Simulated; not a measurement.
## Effect of Zn → Nb on Zn

Base system: Zn in the hcp (Mg type) structure (space group P6_3/mmc, No. 194; a = 2.6468 Å, c = 4.6794 Å).

The change: Nb takes the place of Zn on all its sites; the structure is relaxed again.

Computed with plane-wave PAW DFT at the r2SCAN level (unnamed code 500 eV), spin-orbit coupling left out. k-mesh 19×19×9 (Γ-centred); smearing 0.05 eV (Fermi–Dirac), for the changed cell.

```tsv
quantity	base	changed	shift
density	7.65 g/cm³	8.31 g/cm³	+0.66 g/cm³
lattice parameter a	2.647 Å	2.859 Å	+0.212 Å
c/a ratio	1.768	1.835	+0.067
space group	P6_3/mmc (No. 194)	P6_3/mmc (No. 194)	–
band gap	zero	zero	–
```

Whether these cells are dynamically stable was not tested. For Nb in this form, whether it has been made was not checked. All final runs are without spin polarisation. This is not the structure that Nb has at room temperature and ambient pressure.
